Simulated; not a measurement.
The reference is SnO₂ (space group P4_2/nmc, No. 137; a hypothetical phase, not in the database extracts checked; a tetragonally distorted fluorite structure, as in tetragonal zirconia).

```
CELL_PARAMETERS angstrom
      3.59271     0.00000     0.00000
      0.00000     3.59271     0.00000
      0.00000     0.00000     5.53234
ATOMIC_POSITIONS crystal
  Sn 0.00000 0.00000 0.00000
  Sn 0.50000 0.50000 0.50000
  O  0.00000 0.50000 0.17682
  O  0.00000 0.50000 0.67682
  O  0.50000 0.00000 0.32318
  O  0.50000 0.00000 0.82318
```

The values are results of an electronic-structure code, PBE, PAW, cutoff 420 eV, no spin-orbit coupling, not measurements.

For the base:

- Band gap = 0.79 eV
- Electron mass = 0.16 mₑ along c, 0.13 mₑ across (at Γ)
- Smallest direct gap = 0.83 eV

The change: a hydrostatic pressure of 3 GPa.

Q: What does the calculation give for the band gap after the change?

A: The band gap increases by 0.09 eV, from 0.79 eV to 0.88 eV.

Q: What happens to the electron mass?

A: The electron mass goes from 0.16 mₑ along c, 0.13 mₑ across (at Γ) to 0.17 mₑ along c, 0.14 mₑ across (at Γ).

Q: What happens to the smallest direct gap?

A: The smallest direct gap goes up by 0.12 eV (0.83 eV → 0.95 eV).

Load acts through the strain it causes; cell and atoms are relaxed under it. Masses are band curvatures over ±0.01 Å⁻¹ around the edge. Stability against distortions was not tested. No dispersion term is included.
